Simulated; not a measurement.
A computed series for Rh: response to strain

The reference is Rh in the fcc (Cu type) structure (space group Fm-3m, No. 225; a = 3.832 Å; relaxed with 0.1 eV smearing). Axes: x, y, z lie along the cube axes.

Strains are applied to the cell and any free atomic positions relax; under biaxial strain the out-of-plane vector relaxes too.

Levels (PAW): PBE (420 eV, without spin-orbit coupling); r2SCAN (500 eV, no spin-orbit coupling).

The base cell above is that of PBE; each level relaxes its own structures.

Notes on the quantities. energy relative to the base: free energy F.

```json
[
 {"case": "biaxial strain +0.57 %, plane normal [001], relaxed out of plane", "energy relative to the base, PBE": "+1.2 meV/atom", "energy relative to the base, r2SCAN": "+1.3 meV/atom"},
 {"case": "biaxial strain +2.53 %, plane normal [001], relaxed out of plane", "energy relative to the base, PBE": "+22 meV/atom", "energy relative to the base, r2SCAN": "+23 meV/atom"},
 {"case": "biaxial strain −1.10 %, plane normal [110], relaxed out of plane", "energy relative to the base, PBE": "+5.8 meV/atom", "energy relative to the base, r2SCAN": "+6.1 meV/atom"},
 {"case": "isotropic strain −1.48 %", "energy relative to the base, PBE": "+23 meV/atom", "energy relative to the base, r2SCAN": "+25 meV/atom"},
 {"case": "isotropic strain −0.79 %", "energy relative to the base, PBE": "+6.5 meV/atom", "energy relative to the base, r2SCAN": "+7.0 meV/atom"},
 {"case": "isotropic strain +1.13 %", "energy relative to the base, PBE": "+12 meV/atom", "energy relative to the base, r2SCAN": "+13 meV/atom"},
 {"case": "isotropic strain +4.03 %", "energy relative to the base, PBE": "+138 meV/atom", "energy relative to the base, r2SCAN": "+148 meV/atom"},
 {"case": "uniaxial strain ε_xx = +3.24 %", "energy relative to the base, PBE": "+17 meV/atom", "energy relative to the base, r2SCAN": "+19 meV/atom"},
 {"case": "uniaxial strain ε_zz = −2.01 %", "energy relative to the base, PBE": "+7.5 meV/atom", "energy relative to the base, r2SCAN": "+8.0 meV/atom"},
 {"case": "tensor shear ε_xy = +0.27 %", "energy relative to the base, PBE": "+0.2 meV/atom", "energy relative to the base, r2SCAN": "+0.2 meV/atom"},
 {"case": "tensor shear ε_yz = +0.42 %", "energy relative to the base, PBE": "+0.6 meV/atom", "energy relative to the base, r2SCAN": "+0.6 meV/atom"},
 {"case": "strain tensor (xx, yy, zz, yz, xz, xy) = (+0.13, −0.36, −2.64, −0.50, +0.45, −1.31) %", "energy relative to the base, PBE": "+22 meV/atom", "energy relative to the base, r2SCAN": "+23 meV/atom"}
]
```

The two levels differ by at most about 10 meV/atom. They put the cases in the same order.

No phonon test of stability was made. The final runs are not spin-polarised. Rh lies near a magnetic instability that expansion can trigger; it was not tested.
